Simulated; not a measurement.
System: rock-salt LuN. Method: r²SCAN+SOC (PAW).

Run with plane-wave cutoff 560 eV, 20×20×20 k mesh, Fermi–Dirac smearing 0.05 eV, PAW data made under PBE.

The cell is scaled about its equilibrium volume:

```tsv
V (Å³/atom)	P (GPa)	smallest gap on the k mesh (eV)
12.448	13.02	0.000
12.713	8.25	0.000
12.977	3.93	0.060
13.242	0.02	0.150
13.507	-3.52	0.231
13.772	-6.73	0.302
14.037	-9.63	0.368
```
